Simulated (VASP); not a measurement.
LiF: transverse stress against strain

LiF (rock salt, Fm-3m, 8.338 Å³/atom and stress up to 0.15 GPa in the relaxed cell, cube axes along x, y and z) under a strain ε along a cube axis (axis z), the other axes held. PBE in VASP (plane waves, PAW), 600 eV, 14×14×14 Γ-centred mesh, Gaussian smearing 0.05 eV; ions are relaxed, or left where forces stay under 0.02 eV/Å, within the symmetry of each cell. Stress is positive for a compressed cell.

Here s stands for strain and y for stress xx.

```
strain (%)  stress xx (GPa)
----------  ---------------
-3.00                     ?
-1.50                  0.59
-1.00                  0.32
-0.50                  0.09
0.00                  -0.15
0.50                  -0.38
1.00                  -0.60
1.50                  -0.82
```

Q: Fit y against s with a straight line, and predict the withheld value at s = -3.00.

A: Means: s 0, y -0.136. About the means, the sum of products is -3.2700 and the sum of squares of s is 7.0000; the slope is their ratio. Least squares gives y = -0.136 - 0.4671·s. Residuals (row less fit): 0.025, -0.011, -0.008, -0.014, -0.010, 0.003, 0.017; standard error 0.017 (degrees of freedom: 5). The slope gives the elastic constant C12 = 46.7 ± 0.6 GPa (± standard error of the fit, which holds the terms cut off). At the withheld row, y = -0.136 - 0.4671 × (-3.0) = 1.265 GPa. The calculation gives 1.36 GPa, 0.095 GPa above the prediction (4.4 % of the range of y in the table). The row lies outside the fitted rows, so this is an extrapolation. From the scatter of the fitted rows alone, a prediction at this place has a standard error of 0.026 GPa, so the miss is 3.7 times that.

A polynomial of degree 2 through the 12 other runs of the series gives 1.36 there, so most of the miss is curvature that the fit leaves out. Rows are the converged runs of the series near zero and its far end, less any whose ions stayed unrelaxed beside relaxed ones; series whose fitted rows scatter by over a few per cent of the range, as at a crossing or softening among them, aren't shown in this form. Most that stay on the fit to the last digits aren't either.
